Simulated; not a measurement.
Starting structure for C on the 1x1 (111) surface of fcc Rh, one in a 1x1 cell, started at the site 'hollow Rh-Rh-Rh over Rh at depth 2.2 Å'.

```yaml
crystal:
  lattice:
    - [2.70822, 0.00000, 0.00000]
    - [-1.35411, 2.34539, 0.00000]
    - [0.00000, 0.00000, 26.00000]
  atoms:
    - { symbol: Rh, position: [0.33333, 0.66667, 0.37435] }
    - { symbol: Rh, position: [0.66667, 0.33333, 0.45810] }
    - { symbol: Rh, position: [0.00000, 0.00000, 0.54190] }
    - { symbol: Rh, position: [0.33333, 0.66667, 0.62565] }
    - { symbol: C, position: [0.00000, 0.00000, 0.68719] }
```

These are PBE (plane waves to 420 eV, PAW) values and carry that method's errors.

Slab: 5 atoms, 6.5 Å thick at the start under the adsorbate (thin: gaps and levels are the slab's own); k 12x12x1, smearing 0.1 eV, dipole-corrected; 2 atoms held, the rest relaxed; symmetry of the start imposed; no spin, no spin-orbit, no U, no dispersion correction. Held atoms (counted from 1): 1, 2.

### Question
Which atoms move most when this structure relaxes, how far, and what energy is gained?

### Answer
the energy falls by 0.79 eV. At the end it is bonded to 3 Rh. In PBE it is, or lies within 0.03 eV of, the lowest of the starts that converged. Moves over a fifth of the largest (Å, atoms counted from 1):

| atom | Δx | Δy | Δz |
|---|---|---|---|
| C5 | 0.00 | 0.00 | -0.27 |
| Rh4 | 0.00 | 0.00 | 0.19 |

Path of the relaxation:

```tsv
step	E − E_final (eV)	largest force component (eV/Å)
1	0.790	3.604
2	0.231	1.756
3	0.005	0.106
4	0.001	0.092
5	0.000	0.018
```
